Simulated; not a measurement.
Band offsets of MgSe less GaAs at a (110) junction, both in the zinc blende type (MgSe held in this type, which need not be the stable form) on the lattice of GaAs, plain interfaces, from a 6/8 superlattice relaxed at PBE. Every level ran on that geometry; hybrids on coarser meshes.

Methods: PBE (plane waves to 420 eV, PAW); HSE06 (plane waves to 420 eV, PAW); HSE06 with spin-orbit coupling (plane waves to 420 eV, PAW). Geometries and values that name no level are of the first. Values not marked SOC have no spin–orbit coupling; PBE gaps are too small against experiment. Its k-point mesh 8×6×1, Fermi–Dirac width 0.01 eV. HSE06 ran on meshes of its own (5×4×5, 4×3×1, 4×3×4); its edges and gaps are taken over the mesh and over extra points off it, mostly where PBE has its edges.

| level | valence offset (eV) | conduction offset (eV) | alignment |
|---|---|---|---|
| PBE | -1.34 | – | – |
| HSE06 edges, PBE line-up | ___ | ___ | ___ |
| HSE06 | ___ | ___ | – |
| HSE06+SOC | ___ | ___ | ___ |

Problem. Complete the blanks.

Solution. 
- HSE06 edges, PBE line-up, valence offset (eV): -1.59
- HSE06 edges, PBE line-up, conduction offset (eV): +0.79
- HSE06 edges, PBE line-up, alignment: type I
- HSE06, valence offset (eV): -1.60
- HSE06, conduction offset (eV): +0.78
- HSE06+SOC, valence offset (eV): -1.64
- HSE06+SOC, conduction offset (eV): +0.76
- HSE06+SOC, alignment: type I

Against the last row, PBE's valence offset differs by +0.30 eV (PBE less that row).
